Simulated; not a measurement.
Step 5 of the relaxation of N on the O site + N on the O site (second shell) + O vacancy in monoclinic HfO2, charge 0: positions (Å) and forces (eV/Å). Method: PBE, PAW (plane waves to 420 eV). 2×2×2 shifted k-points, no spin polarisation. The relaxation began from host sites, with small random moves.

```
95
Lattice="10.3230 0.0000 0.0034 0.0000 10.4240 0.0000 -1.8001 0.0000 10.5525" Properties=species:S:1:pos:R:3:forces:R:3 pbc="T T T"
Hf     1.2132     0.2314     1.1097   -0.0291   -0.1113   -0.0154
Hf     0.8823     2.3746     3.8305   -0.0575    0.1857   -0.1076
Hf     3.4604     2.8103     1.5325    0.0858    0.1689    0.0365
Hf     2.9673     5.0530     4.0341    0.0978    0.1380    0.0387
O     -0.4795     0.9310     4.4696    0.0043    0.0008    0.0121
O      0.0471     1.7114     1.8638    0.0833   -0.0635    0.0443
N      1.7650     3.9381     5.2796   -0.0232   -0.0383    0.0476
O      1.8941     3.9688     2.4850   -0.0156   -0.0568    0.0048
O      2.3929     1.2812     2.7369    0.0151    0.0120    0.0190
O      2.8087     1.3364     0.1231   -0.0210   -0.0102    0.0053
O      4.2363     3.5237     3.4711   -0.0042   -0.0380   -0.0370
O      4.7051     4.2606     0.7525   -0.0697   -0.0646    0.0150
Hf     0.3388     0.2181     6.3436    0.0048   -0.0918    0.0184
Hf    -0.1558     2.3828     9.0419    0.0242    0.1452    0.0523
Hf     2.4246     2.6416     6.8303    0.0441    0.1500    0.0876
Hf     2.1206     4.9744     9.4393    0.0806    0.1011    0.0465
O     -1.3508     0.8922     9.7727    0.0152    0.0103    0.0064
O     -0.8836     1.7035     7.1367    0.0424   -0.0483   -0.0055
O      0.5354     3.8714    10.4448   -0.0253   -0.0672   -0.0187
O      0.9123     3.9071     7.8585    0.0032   -0.0521   -0.0079
O      1.4299     1.2482     8.0787   -0.0072    0.0163   -0.0480
N      1.8928     1.2554     5.3909   -0.0336   -0.0187   -0.0074
O      3.3928     3.6392     8.5406    0.0096   -0.0477   -0.0203
Hf     1.2157     5.4528     1.0657   -0.0320    0.0593    0.0159
Hf     0.7627     7.6205     3.7364   -0.0457   -0.1371   -0.0603
Hf     3.4613     8.0584     1.5382    0.1312   -0.1393    0.0665
Hf     2.9741    10.2505     4.2139    0.1050   -0.1621   -0.0873
O     -0.3824     6.0865     4.4694    0.0228    0.0014    0.0174
O     -0.0062     6.9240     1.8245    0.0245    0.0058    0.0053
O      1.4039     9.0457     5.1681   -0.0245    0.0409    0.0232
O      1.8728     9.1721     2.5199   -0.0168    0.0816   -0.0036
O      2.3189     6.5091     2.6980   -0.0076    0.0106   -0.0221
O      2.8221     6.5540     0.0968   -0.0295    0.0238   -0.0116
O      4.1940     8.6511     3.4547   -0.0874    0.0786    0.0094
O      4.6923     9.5218     0.7914   -0.0179    0.0284   -0.0369
Hf     0.4321     5.3686     6.3519    0.0372    0.0973   -0.0601
Hf    -0.1022     7.5893     8.9790    0.0763   -0.1608    0.1375
Hf     2.5753     8.0392     6.7934    0.0957   -0.2533    0.0645
Hf     2.1193    10.1794     9.4620    0.0472   -0.1419    0.0454
O     -1.3267     6.1059     9.7374    0.0219    0.0240   -0.0331
O     -0.8268     6.9385     7.1001   -0.0234    0.0305   -0.0110
O      0.5406     9.0798    10.4308   -0.0212    0.0645   -0.0163
O      1.0153     9.1403     7.7982   -0.0133    0.0640   -0.0378
O      1.5033     6.4429     8.0030   -0.0311    0.0417   -0.0136
O      1.9724     6.6030     5.3456   -0.0236   -0.0392    0.0081
O      3.3514     8.7160     8.7035   -0.0807    0.0730   -0.0165
O      3.7942     9.5105     6.0918    0.0298    0.0222   -0.0086
Hf     6.3981     0.2419     1.0928    0.0277   -0.0750    0.0614
Hf     5.9315     2.3837     3.7358    0.0451    0.1450   -0.0193
Hf     8.6708     2.8037     1.5694   -0.1108    0.1228   -0.0508
Hf     8.2373     4.9657     4.1680   -0.0749    0.0396   -0.1076
O      4.7634     0.8564     4.4436   -0.0201   -0.0332    0.0276
O      5.1868     1.7161     1.8404   -0.0165   -0.0183   -0.0175
O      6.5910     3.9012     5.1684    0.0207   -0.0450    0.0334
O      7.0748     3.9310     2.5194    0.0167   -0.0461    0.0239
O      7.5208     1.2605     2.7463    0.0004   -0.0279    0.0162
O      7.9758     1.3449     0.1230    0.0085   -0.0347   -0.0340
O      9.4278     3.5001     3.4614    0.0632   -0.0457    0.0286
O      9.8298     4.3167     0.7991    0.0145   -0.0136   -0.0040
Hf     5.4922     0.2228     6.3589    0.0486   -0.0187   -0.0614
Hf     5.0263     2.4208     8.9769    0.0381    0.1478    0.0017
Hf     7.7596     2.8128     6.8142   -0.1344    0.1684   -0.0739
Hf     7.2817     4.9820     9.4722   -0.0708    0.0866    0.0403
O      3.8171     0.9465     9.7219   -0.0387   -0.0181   -0.0116
O      4.3280     1.8404     6.9981    0.0057   -0.0274    0.0024
O      5.6870     3.8739    10.4140    0.0259   -0.0571   -0.0293
O      6.1521     3.9906     7.7689    0.0352   -0.0509    0.0279
O      6.5949     1.2840     8.0346    0.0053   -0.0245    0.0009
O      7.0750     1.3560     5.3934   -0.0050   -0.0230    0.0390
O      8.4443     3.4782     8.7354    0.0437   -0.0605   -0.0152
O      8.9628     4.3129     6.0797    0.0213   -0.0323    0.0476
Hf     6.3910     5.4163     1.1035    0.0026    0.0799    0.0720
Hf     5.9072     7.5929     3.7465   -0.0386   -0.0945   -0.0127
Hf     8.6140     8.0455     1.5450   -0.0645   -0.1299    0.0242
Hf     8.1733    10.2173     4.1735   -0.1278   -0.1051   -0.1285
O      4.7292     6.0076     4.6244   -0.0269   -0.0389   -0.0019
O      5.1349     6.8503     1.8978   -0.0353    0.0303   -0.0216
O      6.5741     9.0841     5.1541    0.0449    0.0681    0.0570
O      7.0028     9.1431     2.5169    0.0210    0.0647   -0.0090
O      7.5064     6.4677     2.7812    0.0237    0.0089   -0.0030
O      7.9662     6.5502     0.1303    0.0198    0.0033   -0.0322
O      9.3619     8.7118     3.4351    0.0032    0.0501    0.0423
O      9.8123     9.5321     0.8071    0.0487    0.0541   -0.0236
Hf     5.7099     5.5343     6.4149   -0.0591    0.0447   -0.0454
Hf     5.0345     7.5927     9.0220   -0.0303   -0.1534    0.0416
Hf     7.8081     8.0884     6.8374   -0.1936   -0.1171   -0.0617
Hf     7.2647    10.2109     9.4606   -0.1000   -0.0417    0.0486
O      3.8164     6.1431     9.8002   -0.0113   -0.0002   -0.0255
O      4.2772     6.8009     7.1484    0.0130    0.0422   -0.0084
O      5.6797     9.0866    10.4311    0.0225    0.0464   -0.0144
O      6.1596     9.1649     7.7972    0.0237    0.0450   -0.0084
O      6.6778     6.5108     8.0531    0.0319    0.0420   -0.0118
O      7.1353     6.5864     5.4226    0.0291    0.0327    0.0361
O      8.5163     8.7390     8.7204    0.0134    0.0164    0.0005
O      8.9238     9.5377     6.0416    0.0792    0.0597    0.0183
```

The cell's energy here lies 0.014 eV above the relaxed end, reached after 7 steps.
